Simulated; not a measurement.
Start of a relaxation of tetragonal indium (0 0 1) on 3C silicon carbide (0 0 1) (film strained to the substrate, started from cuts of the bulks and a machine-learned relaxation; slabs C30Si25 and In16, which can lie off the formulas), prepared with a machine-learned potential:

```yaml
crystal:
  lattice:
    - [6.92539, 0.00000, 0.00451]
    - [0.00000, 6.92539, 0.01045]
    - [-0.10078, -0.19674, 21.98395]
  atoms:
    - { symbol: C, position: [0.70414, 0.39884, 0.14277] }
    - { symbol: C, position: [0.30174, 0.60175, 0.14424] }
    - { symbol: C, position: [0.50114, 0.00029, 0.14231] }
    - { symbol: C, position: [0.10007, 0.19813, 0.14303] }
    - { symbol: C, position: [0.89537, 0.80184, 0.14259] }
    - { symbol: C, position: [0.59418, 0.69568, 0.04300] }
    - { symbol: C, position: [0.20112, 0.89557, 0.04426] }
    - { symbol: C, position: [0.39303, 0.30283, 0.04411] }
    - { symbol: C, position: [0.01125, 0.49743, 0.04383] }
    - { symbol: C, position: [0.79890, 0.09941, 0.04338] }
    - { symbol: C, position: [0.70373, 0.40587, 0.34063] }
    - { symbol: C, position: [0.30338, 0.60519, 0.34072] }
    - { symbol: C, position: [0.50323, 0.00499, 0.34047] }
    - { symbol: C, position: [0.10302, 0.20512, 0.34091] }
    - { symbol: C, position: [0.90364, 0.80587, 0.34062] }
    - { symbol: C, position: [0.60207, 0.70250, 0.24172] }
    - { symbol: C, position: [0.20114, 0.90315, 0.24152] }
    - { symbol: C, position: [0.40225, 0.30206, 0.24132] }
    - { symbol: C, position: [0.00211, 0.50269, 0.24145] }
    - { symbol: C, position: [0.80146, 0.10298, 0.24162] }
    - { symbol: C, position: [0.70520, 0.40958, 0.53791] }
    - { symbol: C, position: [0.30489, 0.59876, 0.53856] }
    - { symbol: C, position: [0.50466, 0.01379, 0.53918] }
    - { symbol: C, position: [0.11117, 0.21695, 0.53816] }
    - { symbol: C, position: [0.90892, 0.81101, 0.53872] }
    - { symbol: C, position: [0.60643, 0.71224, 0.43966] }
    - { symbol: C, position: [0.20425, 0.90532, 0.43933] }
    - { symbol: C, position: [0.40682, 0.30675, 0.43810] }
    - { symbol: C, position: [0.00297, 0.50834, 0.43891] }
    - { symbol: C, position: [0.80481, 0.10697, 0.43987] }
    - { symbol: Si, position: [0.80089, 0.60134, 0.19149] }
    - { symbol: Si, position: [0.40183, 0.80308, 0.19161] }
    - { symbol: Si, position: [0.60173, 0.20047, 0.19104] }
    - { symbol: Si, position: [0.20115, 0.40043, 0.19125] }
    - { symbol: Si, position: [0.99988, 0.00142, 0.19128] }
    - { symbol: Si, position: [0.90446, 0.30189, 0.09048] }
    - { symbol: Si, position: [0.50151, 0.49547, 0.09303] }
    - { symbol: Si, position: [0.69619, 0.89804, 0.08969] }
    - { symbol: Si, position: [0.30093, 0.10012, 0.09108] }
    - { symbol: Si, position: [0.09646, 0.69993, 0.09354] }
    - { symbol: Si, position: [0.80399, 0.60762, 0.39087] }
    - { symbol: Si, position: [0.40443, 0.80665, 0.39075] }
    - { symbol: Si, position: [0.60575, 0.20572, 0.39059] }
    - { symbol: Si, position: [0.20377, 0.40654, 0.39096] }
    - { symbol: Si, position: [0.00360, 0.00614, 0.39115] }
    - { symbol: Si, position: [0.90286, 0.30408, 0.29117] }
    - { symbol: Si, position: [0.50239, 0.50335, 0.29109] }
    - { symbol: Si, position: [0.70271, 0.90393, 0.29110] }
    - { symbol: Si, position: [0.30212, 0.10414, 0.29112] }
    - { symbol: Si, position: [0.10272, 0.70389, 0.29104] }
    - { symbol: Si, position: [0.90714, 0.30753, 0.49081] }
    - { symbol: Si, position: [0.50574, 0.51192, 0.48910] }
    - { symbol: Si, position: [0.70550, 0.91165, 0.49249] }
    - { symbol: Si, position: [0.30278, 0.10825, 0.48961] }
    - { symbol: Si, position: [0.10901, 0.70530, 0.49126] }
    - { symbol: In, position: [0.67324, 0.61305, 0.74455] }
    - { symbol: In, position: [0.18958, 0.59953, 0.74301] }
    - { symbol: In, position: [0.68555, 0.10454, 0.74240] }
    - { symbol: In, position: [0.19151, 0.11561, 0.74411] }
    - { symbol: In, position: [0.88813, 0.56775, 0.60049] }
    - { symbol: In, position: [0.48205, 0.27866, 0.59649] }
    - { symbol: In, position: [0.98865, 0.03617, 0.60442] }
    - { symbol: In, position: [0.41465, 0.79711, 0.60315] }
    - { symbol: In, position: [0.80939, 0.60017, 0.97915] }
    - { symbol: In, position: [0.32372, 0.65496, 0.98790] }
    - { symbol: In, position: [0.57216, 0.17216, 0.97801] }
    - { symbol: In, position: [0.03714, 0.06157, 0.98019] }
    - { symbol: In, position: [0.94511, 0.36952, 0.83815] }
    - { symbol: In, position: [0.41970, 0.36139, 0.83919] }
    - { symbol: In, position: [0.91891, 0.86061, 0.83545] }
    - { symbol: In, position: [0.44836, 0.87528, 0.83893] }
```

Level of theory: PBE (plane waves to 420 eV, PAW). Scalar-relativistic, without spin–orbit coupling; the runs are not spin-polarised. Its k-point mesh 4×4×1, Fermi–Dirac width 0.05 eV.

Held fixed: cell quantities a, b, gamma; free forces relaxed under 0.04 eV/Å.

Q: What does it relax into, and how much energy is released?

A: The energy falls by 6.740 eV, and the end has space group P1.

```yaml
crystal:
  lattice:
    - [6.92537, -0.00004, 0.01675]
    - [-0.00004, 6.92531, 0.03483]
    - [-0.06127, -0.11789, 21.01046]
  atoms:
    - { symbol: C, position: [0.69896, 0.39828, 0.13252] }
    - { symbol: C, position: [0.30647, 0.60648, 0.13848] }
    - { symbol: C, position: [0.49655, 0.00093, 0.13190] }
    - { symbol: C, position: [0.09153, 0.19007, 0.13849] }
    - { symbol: C, position: [0.90141, 0.79558, 0.13190] }
    - { symbol: C, position: [0.62756, 0.68028, 0.02873] }
    - { symbol: C, position: [0.19881, 0.89808, 0.03010] }
    - { symbol: C, position: [0.29892, 0.34808, 0.03870] }
    - { symbol: C, position: [0.09868, 0.44799, 0.03871] }
    - { symbol: C, position: [0.77006, 0.11586, 0.02877] }
    - { symbol: C, position: [0.69933, 0.39864, 0.34158] }
    - { symbol: C, position: [0.30045, 0.59901, 0.34369] }
    - { symbol: C, position: [0.50124, 0.99599, 0.34351] }
    - { symbol: C, position: [0.09819, 0.19829, 0.34369] }
    - { symbol: C, position: [0.89739, 0.80132, 0.34350] }
    - { symbol: C, position: [0.60182, 0.70039, 0.23863] }
    - { symbol: C, position: [0.19915, 0.89846, 0.24057] }
    - { symbol: C, position: [0.39953, 0.29733, 0.23845] }
    - { symbol: C, position: [0.99878, 0.49959, 0.23845] }
    - { symbol: C, position: [0.79648, 0.09653, 0.23863] }
    - { symbol: C, position: [0.69963, 0.39898, 0.55204] }
    - { symbol: C, position: [0.24973, 0.49942, 0.54348] }
    - { symbol: C, position: [0.48185, 0.97026, 0.55341] }
    - { symbol: C, position: [0.14943, 0.29849, 0.54351] }
    - { symbol: C, position: [0.91749, 0.82773, 0.55341] }
    - { symbol: C, position: [0.59683, 0.69642, 0.45023] }
    - { symbol: C, position: [0.19948, 0.89887, 0.44960] }
    - { symbol: C, position: [0.40769, 0.29136, 0.44367] }
    - { symbol: C, position: [0.99129, 0.50630, 0.44366] }
    - { symbol: C, position: [0.80216, 0.10124, 0.45023] }
    - { symbol: Si, position: [0.79853, 0.59908, 0.18519] }
    - { symbol: Si, position: [0.40115, 0.80493, 0.18815] }
    - { symbol: Si, position: [0.59958, 0.19764, 0.18519] }
    - { symbol: Si, position: [0.19908, 0.39835, 0.18709] }
    - { symbol: Si, position: [0.99699, 0.99179, 0.18815] }
    - { symbol: Si, position: [0.90291, 0.29040, 0.08234] }
    - { symbol: Si, position: [0.49484, 0.50595, 0.08231] }
    - { symbol: Si, position: [0.69890, 0.89817, 0.07823] }
    - { symbol: Si, position: [0.28305, 0.10016, 0.08254] }
    - { symbol: Si, position: [0.11478, 0.69618, 0.08254] }
    - { symbol: Si, position: [0.79284, 0.60081, 0.39399] }
    - { symbol: Si, position: [0.40014, 0.79927, 0.39694] }
    - { symbol: Si, position: [0.60597, 0.19665, 0.39400] }
    - { symbol: Si, position: [0.19940, 0.39874, 0.39506] }
    - { symbol: Si, position: [0.99868, 0.99822, 0.39694] }
    - { symbol: Si, position: [0.89915, 0.29811, 0.29022] }
    - { symbol: Si, position: [0.49932, 0.49899, 0.29022] }
    - { symbol: Si, position: [0.69923, 0.89855, 0.29107] }
    - { symbol: Si, position: [0.29968, 0.09848, 0.29192] }
    - { symbol: Si, position: [0.09880, 0.69862, 0.29192] }
    - { symbol: Si, position: [0.90160, 0.31473, 0.49959] }
    - { symbol: Si, position: [0.49752, 0.48310, 0.49959] }
    - { symbol: Si, position: [0.69958, 0.89892, 0.50393] }
    - { symbol: Si, position: [0.30728, 0.10295, 0.49983] }
    - { symbol: Si, position: [0.09186, 0.69491, 0.49980] }
    - { symbol: In, position: [0.58892, 0.67710, 0.73941] }
    - { symbol: In, position: [0.09623, 0.60277, 0.73095] }
    - { symbol: In, position: [0.80904, 0.11682, 0.73941] }
    - { symbol: In, position: [0.30245, 0.19178, 0.73090] }
    - { symbol: In, position: [0.82304, 0.60579, 0.62206] }
    - { symbol: In, position: [0.57670, 0.19240, 0.62209] }
    - { symbol: In, position: [0.03488, 0.07135, 0.61639] }
    - { symbol: In, position: [0.36437, 0.72700, 0.61637] }
    - { symbol: In, position: [0.87091, 0.56276, 0.96577] }
    - { symbol: In, position: [0.40564, 0.77525, 0.96005] }
    - { symbol: In, position: [0.52683, 0.23353, 0.96575] }
    - { symbol: In, position: [0.99199, 0.02133, 0.96007] }
    - { symbol: In, position: [0.99264, 0.29483, 0.85120] }
    - { symbol: In, position: [0.40396, 0.50091, 0.85122] }
    - { symbol: In, position: [0.91953, 0.78766, 0.84276] }
    - { symbol: In, position: [0.47956, 0.00766, 0.84268] }
```
